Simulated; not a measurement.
Reference: AlN (F-43m), r2SCAN with spin-orbit coupling, rigid bands (plane waves, PAW); axes and stresses refer to this cell.

```
AlN
1.0
    0.00000     2.18887     2.18887
    2.18887     0.00000     2.18887
    2.18887     2.18887     0.00000
Al N
1 1
Direct
  0.00000   0.00000   0.00000
  0.25000   0.25000   0.25000
```

band gap: 3.93 eV
Seebeck coefficient, n-type 1e19 cm⁻³: -270 μV/K
Seebeck coefficient, p-type 1e19 cm⁻³: 544 μV/K

After one change the values are band gap 3.98 eV; Seebeck coefficient, n-type 1e19 cm⁻³ -220 μV/K; Seebeck coefficient, p-type 1e19 cm⁻³ 293 μV/K. What was changed between the two runs?
(A) biaxial stress in (111) of -4.5 GPa (compression positive)
(B) uniaxial stress along [001] of 22.5 GPa (compression positive)
(C) biaxial stress in (111) of 13.5 GPa (compression positive)
(D) hydrostatic pressure of -9 GPa (compression positive)

B, uniaxial stress along [001] of 22.5 GPa (compression positive)

At this load the relaxed cell is far outside the linear elastic range: it is strongly shortened along [001] and widened across it, so the changed values belong to a heavily flattened zincblende structure, not to a slightly strained one.

Seebeck coefficients are for the stated density at 300 K, with one relaxation time for all states and whether or not that doping can be reached. Stresses and pressures are the targets of the relaxation.  The structure type is held under load, also where the real crystal would transform.

AlN (F-43m) is not the form stable at room temperature and pressure; it is a metastable, high-pressure, high- or low-temperature or hypothetical form.
